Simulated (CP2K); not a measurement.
Band structure of Ru (P1, 4 atoms in the cell).

```xyz
4
Lattice="2.6861 0.0000 0.0000 -1.3430 2.3262 0.0000 0.0000 0.0000 8.6425" Properties=species:S:1:pos:R:3 pbc="T T T"
Ru    -0.0192    -0.0474     0.0281
Ru    -0.0402     0.0200     4.2584
Ru     0.0358     1.6295     2.1496
Ru     1.3666     0.7241     6.5276
```

Level of theory: CP2K with PBE, GPW, DZVP-MOLOPT-SR-GTH basis, GTH-PBE potentials (GTH_POTENTIALS).

Settings: CUTOFF = 500 Ry; REL_CUTOFF = 60 Ry; SMEAR/METHOD = FERMI_DIRAC; ELECTRONIC_TEMPERATURE = 580.23 K; KPOINTS/SCHEME = MONKHORST-PACK 7 7 2; GAMMA_CENTERED = T; XC_FUNCTIONAL = PBE; Ru/BASIS_SET = DZVP-MOLOPT-SR-GTH; Ru/POTENTIAL = GTH-PBE-q16; METHOD = GPW; EPS_DEFAULT = 1e-10; EXTRAPOLATION = USE_GUESS; NGRIDS = 5; SCF_GUESS = ATOMIC.

The starting cell was generated: these elements placed on a structure prototype, without a prior relaxation; it need not be a known phase or ordering of this composition. Its atoms were displaced at random from the sites of space group no. 194. Spin polarisation is off. Values carry the incompleteness of an atom-centred basis.

Levels in eV from the Fermi level, bands 28 to 33:
```
point     28     29     30     31     32     33
-----  -----  -----  -----  -----  -----  -----
Γ      -2.18  -2.13  -1.98  -1.92  -0.92  -0.54
M      -1.00  -0.61   1.64   1.75   1.84   1.89
K      -2.50  -1.11  -0.96   0.11   0.36   1.05
A      -2.32  -2.24  -2.15  -0.66  -0.62  -0.39
L      -0.54  -0.28  -0.05   0.88   1.08   1.65
H      -2.55  -1.08  -0.99  -0.19  -0.10   1.22
```

Bands cross the Fermi level along this path, so the cell is metallic at this level.

Higher empty bands are left out: an atom-centred basis made for the valence describes them poorly.
